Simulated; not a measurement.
**Several settings converged on the (001) slab of WS2 (cut from a parent of space group no. 194; 6 atoms in the cell)**

```yaml
crystal:
  lattice:
    - [3.14055, 0.00000, 0.00000]
    - [-1.57028, 2.71980, 0.00000]
    - [0.00000, 0.00000, 23.28589]
  atoms:
    - { symbol: W, position: [0.66667, 0.33333, 0.63187] }
    - { symbol: W, position: [0.33333, 0.66667, 0.36813] }
    - { symbol: S, position: [0.66667, 0.33333, 0.43565] }
    - { symbol: S, position: [0.33333, 0.66667, 0.69939] }
    - { symbol: S, position: [0.33333, 0.66667, 0.56435] }
    - { symbol: S, position: [0.66667, 0.33333, 0.30061] }
```

Base method: PBE (plane waves, PAW).

Base settings: basis.ecutwfc = 420 eV; kpoints.mp_grid.grid = 8 8 1; hamiltonian.xc = pbe; hamiltonian.pseudopotentials = {kind: paw} (the program's default PAW files); scf.occupations.method = fermi_dirac; scf.occupations.width = 0.05 eV.

The count of work is k-points × plane waves × bands × iterations; it is no time. 

**The vacuum**

The mesh stays at the base's, so the ladder's end is converged at best in this setting alone.

Only quantities that move along the ladder and can be compared are tabulated.

```tsv
vacuum between outermost atoms (Å)	free energy less the last step's (meV/atom)	largest difference of a force vector from the last step's (eV/Å)	count of work / last
3.0	14.83	0.167	0.23
4.0	1.15	0.009	0.34
5.0	-0.05	0.002	0.36
6.0	-0.04	0.001	0.39
7.0	-0.01	0.001	0.42
8.0	0.00	0.000	0.44
10.0	0.00	0.000	0.49
12.0	0.00	0.001	0.54
14.0	0.00	0.001	0.59
17.0	0.00	0.000	0.67
20.0	0.00	0.000	0.74
25.0	0.00	0.000	0.87
30.0	0.00	0.000	1.0
```

Smallest vacuum between outermost atoms (Å) that holds the free energy within 2 meV/atom of the last step, with all finer ones: 4.0, at 0.34 of the last step's count of work; the step before is off by 15 meV/atom.

Smallest vacuum between outermost atoms (Å) that holds the forces within 0.005 eV/Å of the last step, with all finer ones: 5.0, at 0.36 of the last step's count of work; the step before is off by 0.009 eV/Å.

**The k-point mesh**

Only quantities that move along the ladder and can be compared are tabulated.

```csv
kpoints.mp_grid.grid,free energy less the last step's (meV/atom),largest difference of a force vector from the last step's (eV/Å),count of work / last
2 2 1,330.38,0.431,0.040
3 3 1,15.69,0.240,0.060
4 4 1,-18.40,0.077,0.071
5 5 1,0.08,0.003,0.089
6 6 1,0.75,0.005,0.12
7 7 1,-0.32,0.002,0.14
8 8 1,0.05,0.000,0.18
9 9 1,0.05,0.001,0.21
10 10 1,-0.02,0.000,0.25
12 12 1,0.01,0.000,0.34
14 14 1,0.00,0.000,0.43
16 16 1,0.00,0.000,0.54
19 19 1,0.00,0.000,0.71
23 23 1,0.00,0.000,1.0
```

Coarsest kpoints.mp_grid.grid that holds the forces within 0.005 eV/Å of the last step, with all finer ones: 5 5 1, at 0.089 of the last step's count of work; the step before is off by 0.077 eV/Å.

Coarsest kpoints.mp_grid.grid that holds the free energy within 5 meV/atom of the last step, with all finer ones: 5 5 1, at 0.089 of the last step's count of work; the step before is off by 18 meV/atom.

**The plane-wave cutoff**

The mesh stays at the base's, so the ladder's end is converged at best in this setting alone.

Only quantities that move along the ladder and can be compared are tabulated.

| basis.ecutwfc | free energy less the last step's (meV/atom) | largest difference of a force vector from the last step's (eV/Å) | count of work / last |
|---|---|---|---|
| 210 eV | 1031.08 | 0.055 | 0.17 |
| 250 eV | 231.52 | 0.080 | 0.17 |
| 295 eV | 31.43 | 0.026 | 0.21 |
| 355 eV | 2.46 | 0.003 | 0.27 |
| 420 eV | 0.74 | 0.001 | 0.35 |
| 505 eV | 0.20 | 0.000 | 0.46 |
| 630 eV | 0.05 | 0.000 | 0.64 |
| 840 eV | 0.00 | 0.000 | 1.0 |

Coarsest basis.ecutwfc that holds the free energy within 5 meV/atom of the last step, with all finer ones: 355 eV, at 0.27 of the last step's count of work; the step before is off by 31 meV/atom.

Coarsest basis.ecutwfc that holds the forces within 0.02 eV/Å of the last step, with all finer ones: 355 eV, at 0.27 of the last step's count of work; the step before is off by 0.026 eV/Å.

On the base run: the starting cell has typed, rounded lattice constants, without a prior relaxation at this level. The slab is cut from that crystal, and its faces are unrelaxed. Its lattice was rescaled by up to half a per cent. Spin polarisation is off.

Keys are those of the program.
